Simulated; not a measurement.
# CaF2, response to strain

The parent structure is CaF₂ in the fluorite structure (space group Fm-3m, No. 225; a = 5.439 Å). Axes: x, y, z lie along the cube axes.

Strains are applied to the cell and any free atomic positions relax; under biaxial strain the out-of-plane vector relaxes too.

All numbers come from an electronic-structure code, r2SCAN, PAW, cutoff 500 eV, scalar-relativistic without spin-orbit coupling.

Notes on the quantities. pressure: mean of the normal stresses, compression positive.

```csv
variant,smallest direct gap,band gap,pressure,electron mass,shortest interatomic distance
base,8.29 eV,8.03 eV,0.00 GPa,0.56 mₑ (at Γ),2.355 Å
"biaxial strain −4.89 %, plane normal [001], relaxed out of plane",(withheld),8.06 eV,7.26 GPa,0.60 mₑ (at Γ),2.305 Å
"biaxial strain −0.29 %, plane normal [001], relaxed out of plane",8.31 eV,8.05 eV,0.38 GPa,0.56 mₑ (at Γ),2.352 Å
"biaxial strain +4.95 %, plane normal [001], relaxed out of plane",7.42 eV,7.23 eV,-5.48 GPa,0.57 mₑ (at Γ),2.416 Å
"biaxial strain +1.17 %, plane normal [110], relaxed out of plane",8.17 eV,7.93 eV,(withheld),0.56 mₑ (at Γ),2.354 Å
"biaxial strain +1.74 %, plane normal [111], relaxed out of plane",8.17 eV,(withheld),-1.52 GPa,0.56 mₑ in plane (at Γ),2.332 Å
"biaxial strain +4.53 %, plane normal [111], relaxed out of plane",7.97 eV,7.76 eV,-3.58 GPa,0.56 mₑ (at Γ),2.301 Å
isotropic strain −5.95 %,9.29 eV,9.22 eV,24.94 GPa,0.58 mₑ (at Γ),2.215 Å
isotropic strain −2.10 %,8.70 eV,8.42 eV,6.58 GPa,0.56 mₑ (at Γ),2.306 Å
uniaxial strain ε_xx = −4.70 %,8.29 eV,8.06 eV,4.82 GPa,0.57 mₑ (at Γ),2.319 Å
```

**Question.** Complete the table.

**Answer.** 
- biaxial strain −4.89 %, plane normal [001], relaxed out of plane, smallest direct gap: 8.32 eV
- biaxial strain +1.17 %, plane normal [110], relaxed out of plane, pressure: -1.15 GPa
- biaxial strain +1.74 %, plane normal [111], relaxed out of plane, band gap: 7.92 eV

A biaxial case was relaxed in a doubled cell and then solved in the primitive one. Effective masses come from finite differences of ±0.01 Å⁻¹. Stability against distortions was not tested.
